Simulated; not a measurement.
# Short convergence ladders for MnSi (R3, 8 atoms in the cell)

```
MnSi
1.0
    4.54632     0.00000     0.00000
    0.00000     4.54632     0.00000
    0.00000     0.00000     4.54632
Mn Si
4 4
Direct
  0.86300   0.63700   0.36300
  0.36300   0.86300   0.63700
  0.14335   0.14335   0.14335
  0.63700   0.36300   0.86300
  0.15500   0.34500   0.65500
  0.65500   0.15500   0.34500
  0.84500   0.84500   0.84500
  0.34500   0.65500   0.15500
```
Moments meant for the start (each program seeds them in its own way; μB, in the order of the atoms Mn Mn Mn Mn Si Si Si Si): 1.0 1.0 1.0 1.0 0.0 0.0 0.0 0.0.

Base method: PBE (plane waves, PAW).

Base settings: basis.ecutwfc = 420 eV; kpoints.mp_grid.grid = 5 5 5; hamiltonian.xc = pbe; hamiltonian.pseudopotentials = {kind: paw} (the program's default PAW files); magnetization.spin_polarized = true; scf.occupations.method = gaussian; scf.occupations.width = 0.1 eV.

The count of work is k-points × plane waves × bands × iterations; it is no time. 

**The k-point mesh**

The second cell is the first with its lattice scaled by 0.98.

Only quantities that move along the ladder and can be compared are tabulated.

The magnetic state is not the same in all runs (site moments differ, or a search went on to a lower state), so steps between rows are not convergence errors alone.

| kpoints.mp_grid.grid | free energy less the last step's (meV/atom) | energy of the compressed cell less the first (meV/atom) | pressure (GPa) | largest difference of a force vector from the last step's (eV/Å) | net moment (μB/atom) | count of work / last |
|---|---|---|---|---|---|---|
| 1 1 1 | 138.95 | 25.89 | -0.76 | 0.915 | 0.750 | 0.012 |
| 2 2 2 | -26.91 | 6.11 | -4.56 | 0.085 | 0.458 | 0.041 |
| 3 3 3 | 6.32 | 8.88 | -4.20 | 0.058 | 0.482 | 0.072 |
| 5 5 5 | -0.92 | 9.11 | -4.26 | 0.007 | 0.492 | 0.28 |
| 8 8 8 | 0.00 | 9.60 | -4.19 | 0.000 | 0.496 | 1.0 |

Coarsest kpoints.mp_grid.grid that holds the forces within 0.02 eV/Å of the last step, with all finer ones: 5 5 5, at 0.28 of the last step's count of work; the step before is off by 0.058 eV/Å.

Coarsest kpoints.mp_grid.grid that holds the net moment within 0.02 μB/atom of the last step, with all finer ones: 3 3 3, at 0.072 of the last step's count of work; the step before is off by 0.038 μB/atom.

Coarsest kpoints.mp_grid.grid that holds the pressure within 0.2 GPa of the last step, with all finer ones: 3 3 3, at 0.072 of the last step's count of work; the step before is off by 0.37 GPa.

**Shifted k-point meshes**

In this ladder: kpoints.mp_grid.shift = 0.5 0.5 0.5.

Only quantities that move along the ladder and can be compared are tabulated.

The magnetic state is not the same in all runs (site moments differ, or a search went on to a lower state), so steps between rows are not convergence errors alone.

| kpoints.mp_grid.grid | free energy less the last step's (meV/atom) | pressure (GPa) | largest difference of a force vector from the last step's (eV/Å) | net moment (μB/atom) |
|---|---|---|---|---|
| 1 1 1 | -294.32 | 5.59 | 2.482 | 0.750 |
| 2 2 2 | 16.24 | -0.65 | 0.150 | 0.748 |
| 3 3 3 | -5.82 | -4.35 | 0.075 | 0.496 |
| 10 10 10 | 0.00 | -4.19 | 0.000 | 0.496 |

Coarsest kpoints.mp_grid.grid that holds the free energy within 5 meV/atom: not settled: the last two steps still differ by 5.8 meV/atom, over half the tolerance, so the ladder does not show it.

Coarsest kpoints.mp_grid.grid that holds the forces within 0.02 eV/Å: not settled: the last two steps still differ by 0.075 eV/Å, over half the tolerance, so the ladder does not show it.

Coarsest kpoints.mp_grid.grid that holds the net moment within 0.01 μB/atom of the last step, with all finer ones: 3 3 3; the step before is off by 0.25 μB/atom.

The shift is the same along all three axes of the cubic cell, so the mesh keeps the crystal's threefold axis.

On the base run: the starting cell has typed, rounded lattice constants, without a prior relaxation at this level. Its lattice was rescaled by up to half a per cent. One atom was moved a little off its site on purpose. The magnetic order is the one reached from the typed start; others were not searched systematically. In the base run, with a pressure of about -4 GPa the cell is away from its equilibrium volume at this level. The program's pressure includes its estimate of the finite-basis (Pulay) stress.

Keys are those of the program.
